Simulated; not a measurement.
# A series of runs on Fe2O3 (R-3c, 10 atoms in the cell)

```
Fe2O3
1.0
    2.51336     1.45109     4.53266
   -2.51336     1.45109     4.53266
    0.00000    -2.90218     4.53266
Fe O
4 6
Direct
  0.85482   0.85482   0.85482
  0.14518   0.14518   0.14518
  0.64518   0.64518   0.64518
  0.35482   0.35482   0.35482
  0.44460   0.75000   0.05540
  0.55540   0.25000   0.94460
  0.05540   0.44460   0.75000
  0.94460   0.55540   0.25000
  0.75000   0.05540   0.44460
  0.25000   0.94460   0.55540
```
Moments meant for the start (each program seeds them in its own way; μB, in the order of the atoms Fe Fe Fe Fe O O O O O O): 4.0 4.0 4.0 4.0 0.0 0.0 0.0 0.0 0.0 0.0.

Base run A: revPBE+U, harder PAW files (source: dft) made with PBE, self-consistent single point.

Its settings: kpoints.mp_grid.grid = 4 4 4; hamiltonian.xc = revpbe; hamiltonian.pseudopotentials = {kind: paw, source: dft}; hamiltonian.hubbard.sites = [{species: Fe, l: d, u_eff: 5.3}] eV; magnetization.spin_polarized = true; scf.occupations.method = cold; scf.occupations.width = 0.2 eV.

The starting cell comes from a database of computed structures (which also holds hypothetical and non-ambient phases and stackings), without a prior relaxation at this level. Its lattice was rescaled by a random factor within 2.5 % of one. All runs start ferromagnetic, and the base run stays so, whereas real hematite (this structure) is antiferromagnetic: the gaps, pressures and forces here are not those of its ground state. Other magnetic orders were not searched systematically. With U or open f shells several self-consistent states can exist. The program warned that, by what it read of turns of the moments, another magnetic order lies lower. In the base run, with a pressure of about 23 GPa the cell is away from its equilibrium volume at this level. The program's pressure includes its estimate of the finite-basis (Pulay) stress.

A dash stands where there is no value to compare (another energy zero or no entropy term, no result, no spin, no clean gap, or a mesh too coarse for one). Total energies depend on the potentials, the functional and any Hubbard or dispersion term, so they are compared only between runs that share all of them.

These are the values that this program gave, and no reference: magnets with a U can end in a higher state.

```json
[
 {"run": "A", "change": "base", "pressure (GPa)": "22.91", "largest force (eV/Å)": "0.194", "gap on the mesh (eV)": "1.402", "size of the net moment (μB/atom)": "2.00", "Hubbard energy (eV/atom)": "0.648"},
 {"run": "B", "change": "hamiltonian.hubbard.sites: [{species: Fe, l: d, u_eff: 5.3}] eV → default [revPBE]", "pressure (GPa)": "3.07", "largest force (eV/Å)": "0.815", "gap on the mesh (eV)": "–", "size of the net moment (μB/atom)": "1.41", "Hubbard energy (eV/atom)": "–"},
 {"run": "C", "change": "hamiltonian.hubbard.sites: [{species: Fe, l: d, u_eff: 5.3}] eV → [{species: Fe, l: d, u_eff: 1.0}] eV", "pressure (GPa)": "16.83", "largest force (eV/Å)": "0.085", "gap on the mesh (eV)": "–", "size of the net moment (μB/atom)": "1.87", "Hubbard energy (eV/atom)": "0.172"},
 {"run": "D", "change": "hamiltonian.hubbard.sites: [{species: Fe, l: d, u_eff: 5.3}] eV → [{species: Fe, l: d, u_eff: 2.0}] eV", "pressure (GPa)": "21.17", "largest force (eV/Å)": "0.083", "gap on the mesh (eV)": "–", "size of the net moment (μB/atom)": "2.00", "Hubbard energy (eV/atom)": "0.278"},
 {"run": "E", "change": "hamiltonian.hubbard.sites: [{species: Fe, l: d, u_eff: 5.3}] eV → [{species: Fe, l: d, u_eff: 3.0}] eV; width narrowed by the program to 0.0653 eV", "pressure (GPa)": "21.78", "largest force (eV/Å)": "0.080", "gap on the mesh (eV)": "0.473", "size of the net moment (μB/atom)": "2.00", "Hubbard energy (eV/atom)": "0.400"},
 {"run": "F", "change": "hamiltonian.hubbard.sites: [{species: Fe, l: d, u_eff: 5.3}] eV → [{species: Fe, l: d, u_eff: 4.0}] eV; width narrowed by the program to 0.1220 eV", "pressure (GPa)": "22.25", "largest force (eV/Å)": "0.132", "gap on the mesh (eV)": "0.885", "size of the net moment (μB/atom)": "2.00", "Hubbard energy (eV/atom)": "0.514"},
 {"run": "G", "change": "hamiltonian.hubbard.sites: [{species: Fe, l: d, u_eff: 5.3}] eV → [{species: Fe, l: d, u_eff: 5.0}] eV; width narrowed by the program to 0.1750 eV", "pressure (GPa)": "22.76", "largest force (eV/Å)": "0.181", "gap on the mesh (eV)": "1.285", "size of the net moment (μB/atom)": "2.00", "Hubbard energy (eV/atom)": "0.618"},
 {"run": "H", "change": "hamiltonian.hubbard.sites: [{species: Fe, l: d, u_eff: 5.3}] eV → [{species: Fe, l: d, u_eff: 6.0}] eV", "pressure (GPa)": "23.28", "largest force (eV/Å)": "0.224", "gap on the mesh (eV)": "1.671", "size of the net moment (μB/atom)": "2.00", "Hubbard energy (eV/atom)": "0.714"},
 {"run": "I", "change": "hamiltonian.hubbard.sites: [{species: Fe, l: d, u_eff: 5.3}] eV → [{species: Fe, l: d, u_eff: 7.0}] eV", "pressure (GPa)": "23.83", "largest force (eV/Å)": "0.263", "gap on the mesh (eV)": "2.008", "size of the net moment (μB/atom)": "2.00", "Hubbard energy (eV/atom)": "0.802"},
 {"run": "J", "change": "hamiltonian.hubbard.sites: [{species: Fe, l: d, u_eff: 5.3}] eV → [{species: Fe, l: d, u_eff: 8.0}] eV", "pressure (GPa)": "24.39", "largest force (eV/Å)": "0.297", "gap on the mesh (eV)": "2.251", "size of the net moment (μB/atom)": "2.00", "Hubbard energy (eV/atom)": "0.881"}
]
```

Run H against A: The pressure goes from 22.91 to 23.28 GPa, the largest force goes from 0.194 to 0.224 eV/Å, the gap on the mesh goes from 1.402 to 1.671 eV and the size of the net moment stays at 2.00 μB/atom.

Run C against A: The pressure goes from 22.91 to 16.83 GPa, the largest force goes from 0.194 to 0.085 eV/Å, no clean gap remains on the mesh (levels overlap or are partly filled), against 1.40 eV before and the size of the net moment goes from 2.00 to 1.87 μB/atom.

Keys are those of the program.
